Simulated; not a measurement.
# Several settings converged on Cs (Im-3m, 1 atom in the cell)

```yaml
crystal:
  lattice:
    - [-3.03475, 3.03475, 3.03475]
    - [3.03475, -3.03475, 3.03475]
    - [3.03475, 3.03475, -3.03475]
  atoms:
    - { symbol: Cs, position: [0.00000, 0.00000, 0.00000] }
```

Base method: PBEsol, default PAW files made with PBE (plane waves).

Base settings: basis.ecutwfc = 30.9 Ry; kpoints.mp_grid.grid = 8 8 8; hamiltonian.xc = pbesol; hamiltonian.pseudopotentials = {kind: paw} (the program's default PAW files); scf.occupations.method = gaussian; scf.occupations.width = 0.0073 Ry.

The count of work is k-points × plane waves × bands × iterations; it is no time. 

**The width of Fermi-Dirac smearing**

In this ladder: kpoints.mp_grid.grid = 13 13 13; scf.occupations.method = fermi_dirac.

Narrow widths need finer meshes than wide ones, so the last steps can hold mesh noise.

Only quantities that move along the ladder and can be compared are tabulated; pressure and forces are left out, as mesh noise rules them at narrow widths.

| scf.occupations.width | free energy less the last step's (meV/atom) | energy extrapolated to zero width less the last step's (meV/atom) |
|---|---|---|
| 0.0735 Ry | -1604.31 | -254.37 |
| 0.0367 Ry | -460.45 | -27.01 |
| 0.022 Ry | -168.31 | -3.71 |
| 0.0147 Ry | -73.70 | -1.90 |
| 0.0073 Ry | -14.86 | -0.08 |
| 0.0037 Ry | 0.00 | 0.00 |

Widest scf.occupations.width that holds the free energy within 5 meV/atom: not settled: the last two steps still differ by 15 meV/atom, over half the tolerance, so the ladder does not show it.

Widest scf.occupations.width that holds the energy extrapolated to zero width within 0.5 meV/atom of the last step, with all finer ones: 0.0073 Ry; the step before is off by 1.9 meV/atom.

The extrapolation to zero width removes most of the smearing's effect on the energy.

**The width of Methfessel-Paxton smearing**

In this ladder: kpoints.mp_grid.grid = 13 13 13; scf.occupations.method = methfessel_paxton.

Narrow widths need finer meshes than wide ones, so the last steps can hold mesh noise.

Only quantities that move along the ladder and can be compared are tabulated; pressure and forces are left out, as mesh noise rules them at narrow widths.

| scf.occupations.width | free energy less the last step's (meV/atom) |
|---|---|
| 0.0735 Ry | 11.31 |
| 0.0367 Ry | -1.83 |
| 0.022 Ry | -0.11 |
| 0.0147 Ry | 0.42 |
| 0.0073 Ry | 0.00 |
| 0.0037 Ry | 0.00 |

Widest scf.occupations.width that holds the free energy within 1 meV/atom of the last step, with all finer ones: 0.022 Ry; the step before is off by 1.8 meV/atom.

**The mesh under tetrahedron occupations**

In this ladder: scf.occupations.method = tetrahedron; scf.occupations.width = default.

Only quantities that move along the ladder and can be compared are tabulated.

```csv
kpoints.mp_grid.grid,free energy less the last step's (meV/atom),count of work / last
3 3 3,-59.68,0.019
4 4 4,-4.59,0.041
5 5 5,-8.15,0.051
6 6 6,-0.05,0.068
8 8 8,0.07,0.15
9 9 9,-1.05,0.18
12 12 12,0.05,0.37
14 14 14,0.05,0.53
18 18 18,0.00,1.0
```

Coarsest kpoints.mp_grid.grid that holds the free energy within 5 meV/atom of the last step, with all finer ones: 6 6 6, at 0.068 of the last step's count of work; the step before is off by 8.2 meV/atom.

On the base run: the starting cell has typed, rounded lattice constants, without a prior relaxation at this level. Its lattice was rescaled by up to half a per cent. The program's pressure includes its estimate of the finite-basis (Pulay) stress.

Left out of this page: 4 runs of the series outside the window shown, repeating another row's setting, or not comparable.

Keys are those of the program.
